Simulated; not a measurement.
Results of PBE (plane waves, PAW) for tetragonal perovskite PbTiO3.

Settings: plane-wave cutoff 520 eV, 8×8×8 k mesh, perturbation theory, force constants from a 4×4×4 q mesh, no spin polarisation, scalar-relativistic PAW data made under PBE.

Computed at the level's own relaxed cell. Harmonic vibrational thermodynamics at fixed volume:

| T (K) | S_vib (J/K per mol of atoms) | C_V (J/K per mol of atoms) | F_vib (eV/atom) |
|---|---|---|---|
| 100 | 8.38 | 10.47 | 0.0515 |
| 200 | ___ | ___ | ___ |
| 300 | ___ | ___ | ___ |
| 400 | ___ | ___ | ___ |
| 500 | ___ | ___ | ___ |
| 600 | ___ | ___ | ___ |
| 1000 | ___ | ___ | ___ |

**Question.** Complete the blanks.

**Answer.** 
- 200, S_vib (J/K per mol of atoms): 17.99
- 200, C_V (J/K per mol of atoms): 17.23
- 200, F_vib (eV/atom): 0.0377
- 300, S_vib (J/K per mol of atoms): 25.66
- 300, C_V (J/K per mol of atoms): 20.44
- 300, F_vib (eV/atom): 0.0149
- 400, S_vib (J/K per mol of atoms): 31.79
- 400, C_V (J/K per mol of atoms): 22.07
- 400, F_vib (eV/atom): -0.0150
- 500, S_vib (J/K per mol of atoms): 36.82
- 500, C_V (J/K per mol of atoms): 22.98
- 500, F_vib (eV/atom): -0.0506
- 600, S_vib (J/K per mol of atoms): 41.06
- 600, C_V (J/K per mol of atoms): 23.52
- 600, F_vib (eV/atom): -0.0910
- 1000, S_vib (J/K per mol of atoms): 53.34
- 1000, C_V (J/K per mol of atoms): 24.40
- 1000, F_vib (eV/atom): -0.2887

The crystal is taken as a harmonic solid at every temperature: melting, phase changes and thermal expansion are not seen.
